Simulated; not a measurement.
## Converging the k-point mesh: a (001) slab of Ag (cut from a parent of space group no. 225; 4 atoms in the cell)

```
CELL_PARAMETERS angstrom
      2.90653     0.00000     0.00000
     -2.90653     2.90653     0.00000
      0.00000     0.00000    20.16570
ATOMIC_POSITIONS crystal
  Ag 0.00000 0.00000 0.44904
  Ag 0.00000 0.50000 0.34712
  Ag 0.00000 0.00000 0.65288
  Ag 0.00000 0.50000 0.55096
```

Computed with PBE, PAW files (plane waves).

Base settings: basis.ecutwfc = 420 eV; kpoints.mp_grid.grid = 14 14 1; hamiltonian.xc = pbe; hamiltonian.pseudopotentials = {kind: paw} (the program's default PAW files); scf.occupations.method = fermi_dirac; scf.occupations.width = 0.1 eV.

Only quantities that move along the ladder and can be compared are tabulated.

The count of work is k-points × plane waves × bands × iterations; it is no time. 

The starting cell has typed, rounded lattice constants, without a prior relaxation at this level. The slab is cut from that crystal, and its faces are unrelaxed. Its lattice was rescaled by up to half a per cent.

Steps (kpoints.mp_grid.grid): 3 3 1; 4 4 1; 5 5 1; 6 6 1; 7 7 1; 8 8 1; 10 10 1; 11 11 1; 13 13 1; 14 14 1; 16 16 1; 18 18 1; 22 22 1; 25 25 1; 30 30 1; 35 35 1; 41 41 1.

What is the coarsest kpoints.mp_grid.grid that holds the forces within 0.01 eV/Å of the last step, with all finer ones?

13 13 1, at 0.12 of the last step's count of work; the step before is off by 0.020 eV/Å.

What is the coarsest kpoints.mp_grid.grid that holds the free energy within 0.5 meV/atom of the last step, with all finer ones?

16 16 1, at 0.19 of the last step's count of work; the step before is off by 0.78 meV/atom.

```tsv
kpoints.mp_grid.grid	free energy less the last step's (meV/atom)	largest difference of a force vector from the last step's (eV/Å)	count of work / last
3 3 1	-65.20	0.204	0.014
4 4 1	70.38	0.154	0.029
5 5 1	-22.97	0.125	0.026
6 6 1	30.23	0.017	0.043
7 7 1	-9.48	0.054	0.043
8 8 1	10.22	0.046	0.065
10 10 1	0.23	0.001	0.091
11 11 1	-1.42	0.020	0.091
13 13 1	-1.63	0.008	0.12
14 14 1	0.78	0.002	0.16
16 16 1	0.02	0.005	0.19
18 18 1	-0.03	0.007	0.24
22 22 1	-0.04	0.001	0.34
25 25 1	0.09	0.001	0.39
30 30 1	-0.07	0.000	0.59
35 35 1	0.03	0.000	0.74
41 41 1	0.00	0.000	1.0
```

Keys are those of the program.
